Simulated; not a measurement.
## Element substitutions in CdSe

Consider CdSe in the wurtzite structure (space group P6_3mc, No. 186; a = 4.302 Å, c = 7.021 Å).

Each row replaces one element on all its sites; cell and atoms are relaxed.

Method: PBEsol, spin-orbit coupling left out, earlier PAW set.

Before the change:

| Property | Value |
|---|---|
| Band gap | 0.54 eV |

Problem. The aim is a band gap between 1.06 eV and 1.12 eV. Which of these changes reaches it?
(A) Cd → Sn
(B) Cd → In
(C) Se → S

Solution. C, Se → S. It gives 1.09 eV; Cd → Sn gives 0.33 eV; Cd → In gives zero. Changes not listed may reach it too

Whether these cells are dynamically stable was not tested. As relaxed here, SnSe and InSe are hypothetical phases, not in the database extracts checked. The final runs are not spin-polarised. SnSe and InSe changed shape or symmetry markedly on relaxing and may have left the parent's structure type.
